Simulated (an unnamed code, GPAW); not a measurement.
A GPAW input for a self-consistent single point of CdSe (F-43m, 2 atoms in the cell) (DFT PBEsol, plane waves, GPAW PAW datasets PBEsol (made by gpaw-setup)):

```python
from ase import Atoms
from ase.units import GPa
from gpaw import GPAW

atoms = Atoms(['Cd', 'Se'],
              cell=[[0.000000, 3.042024, 3.042024],
                    [3.042024, 0.000000, 3.042024],
                    [3.042024, 3.042024, 0.000000]],
              scaled_positions=[[0.000000, 0.000000, 0.000000],
                                [0.750000, 0.750000, 0.750000]],
              pbc=True)

calc = GPAW(mode={'name': 'pw', 'ecut': 550},
            xc='PBEsol',
            kpts={'size': (6, 6, 6), 'gamma': True},
            occupations={'name': 'fixed-uniform'},
            nbands=-6,
            convergence={'density': 1e-05, 'energy': 1e-05, 'bands': -4},
            symmetry={'symmorphic': False, 'tolerance': 0.0005},
            maxiter=100,
            txt='-')

atoms.calc = calc

energy = atoms.get_potential_energy()
print('Energy (eV):', round(energy, 6))
forces = atoms.get_forces()
print('Forces (eV/Ang):')
print(forces.round(5))
stress = atoms.get_stress()
print('Stress (GPa, Voigt):', (stress / GPa).round(4))
```

Question: Translate this input to the unnamed code.

Answer: One input that does it (others would too):

Unnamed-code input:
```yaml
# CdSe
crystal:
  lattice:
    - [0.000000, 3.042024, 3.042024]
    - [3.042024, 0.000000, 3.042024]
    - [3.042024, 3.042024, 0.000000]
  atoms:
    - { symbol: Cd, position: [0.000000, 0.000000, 0.000000] }
    - { symbol: Se, position: [0.750000, 0.750000, 0.750000] }
kpoints:
  mp_grid: { grid: [6, 6, 6] }
hamiltonian:
  xc: pbesol
  pseudopotentials: { paw: { folder: ./paw }, kind: paw }
scf:
  occupations: { method: fixed }
output:
  forces: true
  eigenvalues: true
  stress: true
```

Basis, cutoffs, solver keys and any potentials are the target program's own. This input uses DFT, PBEsol, plane waves, PAW files made with PBE. Both were run: pressure -0.29 GPa in GPAW and -0.06 in the unnamed code; gap on the mesh 0.472 eV in GPAW and 0.476 in the unnamed code. The unnamed code's pressure is the one without its finite-basis correction.

On GPAW: the starting cell comes from a database of computed structures (which also holds hypothetical and non-ambient phases and stackings), without a prior relaxation at this level. Its lattice was rescaled by a random factor within 2.5 % of one.

On the unnamed code: the starting cell comes from a database of computed structures (which also holds hypothetical and non-ambient phases and stackings), without a prior relaxation at this level. Its lattice was rescaled by a random factor within 2.5 % of one.
